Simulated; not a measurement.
Take Mg2Ge in the anti-fluorite structure (space group Fm-3m, No. 225; a = 6.421 Å) as the base. Axes: x, y, z lie along the cube axes.

Calculations: DFT with PBE, PAW potentials and a 420 eV plane-wave cutoff, without spin-orbit coupling.

Strains are applied to the cell and any free atomic positions relax; under biaxial strain the out-of-plane vector relaxes too; under stress the whole cell relaxes.

One change was made to it. Results:

| quantity | base | after |
|---|---|---|
| energy relative to the base (free energy F) | 0 meV/atom | +2.7 meV/atom |
| band gap | 0.17 eV | zero |
| volume per atom | 22.06 Å³ | 21.78 Å³ |

Problem. Name the change that was made.
A) uniaxial stress, 2 GPa compression along x
B) isotropic strain +2.10 %
C) biaxial strain −0.88 %, plane normal [111], relaxed out of plane
D) biaxial strain +0.45 %, plane normal [001], relaxed out of plane

Solution. A, uniaxial stress, 2 GPa compression along x. For comparison, the band gap in the other runs: biaxial strain +0.45 %, plane normal [001], relaxed out of plane gives 0.14 eV; isotropic strain +2.10 % gives 0.22 eV; biaxial strain −0.88 %, plane normal [111], relaxed out of plane gives 0.12 eV.

Stability under load was not tested beyond the relaxation. All final runs are without spin polarisation. Gaps under 0.05 eV, about the width of the smearing, are given as zero. A zero or small gap of Mg2Ge can be the functional's error rather than a property of the material.
